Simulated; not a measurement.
**Cubic perovskite PbTiO3 (cubic high-temperature phase)**

Calculation: r²SCAN-D4 (PAW).

Run with plane-wave cutoff 560 eV, 8×8×8 k mesh, Fermi–Dirac smearing 0.01 eV, no spin polarisation, scalar-relativistic PAW data made under PBE.

Cell: relaxed at this level.

- equilibrium volume per atom = 12.11 Å³/atom
- bulk modulus B0 = 195 GPa
- lattice constant a = 3.927 Å
- band gap = 1.91 eV
- direct gap at Γ = 3.05 eV
- pressure derivative B′ of the bulk modulus = 4.3

Measured, for comparison: equilibrium volume per atom 12.14 Å³/atom, lattice constant a 3.93 Å (0 K, cubic phase extrapolated to 0 K; as tabulated in Bilc et al. (2008), arXiv:0805.0753). Computed (rounded) less measured: equilibrium volume per atom -0.2 %, lattice constant a -0.1 %.

Note: the relaxation could not lower the start's symmetry, so the cell can be a saddle point above a distorted one.

Spin–orbit coupling is not included; with these elements it can move the gap by several tenths of an eV or more.

The program is an electronic-structure code.
